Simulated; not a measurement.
Consider a 20-atom cell of (Na,Li)NbO3 started in the perovskite structure, site fractions Na 0.750, Li 0.250, short-range order -0.33 among the nearest mixed sites of the first mixed sublattice (0 is random, a negative value favours unlike neighbours), space group P1 at the end. Its start:

```
CELL_PARAMETERS angstrom
      3.91594     4.03388    -0.01988
     -3.97390     4.09256    -0.03152
      0.01132    -0.05097     7.94625
ATOMIC_POSITIONS crystal
  Li 0.09858 0.13082 0.98371
  Na 0.01478 0.02507 0.49062
  Na 0.52028 0.53475 0.99101
  Na 0.51123 0.52313 0.48559
  Nb 0.50383 0.00960 0.23929
  Nb 0.51345 0.01246 0.74666
  Nb 0.00788 0.51264 0.24587
  Nb 0.00697 0.51186 0.73895
  O  0.41788 0.96367 0.00552
  O  0.55125 0.00667 0.50693
  O  0.05949 0.48178 0.00666
  O  0.93179 0.45998 0.50576
  O  0.23554 0.73260 0.29893
  O  0.25834 0.71257 0.71110
  O  0.72934 0.23781 0.21398
  O  0.72260 0.25014 0.79835
  O  0.22540 0.22354 0.27709
  O  0.21405 0.20775 0.74423
  O  0.72564 0.72377 0.23937
  O  0.74749 0.74004 0.78142
```

Computed with PBE (plane waves to 420 eV, PAW). Scalar-relativistic, without spin–orbit coupling; the runs are not spin-polarised; PBE gaps are too small against experiment. Its k-point mesh 4×4×3, Fermi–Dirac width 0.01 eV.

Question: Predict the alloy's volume, bond lengths and gap.

Answer: 
| Quantity | Result |
|---|---|
| volume per atom | 12.16 Å³ |
| Na–Nb bonds (within 1.22 times the sum of covalent radii) | 3.412 Å on average, from 3.269 to 3.632 (24) |
| Nb–O bonds (within 1.22 times the sum of covalent radii) | 2.021 Å on average, from 1.859 to 2.243 (24) |
| Na–O bonds (within 1.22 times the sum of covalent radii) | 2.468 Å on average, from 2.364 to 2.627 (18) |
| Li–Nb bonds (within 1.22 times the sum of covalent radii) | 3.257 Å on average, from 2.937 to 3.560 (6) |
| check of the structure type | not passed: over a tenth of the atoms count other neighbours than the ideal type within 1.2 times their shortest bond (scaled by covalent radii), so no mixing enthalpy is given |
| PBE gap over the mesh and listed points off it | 2.72 eV |
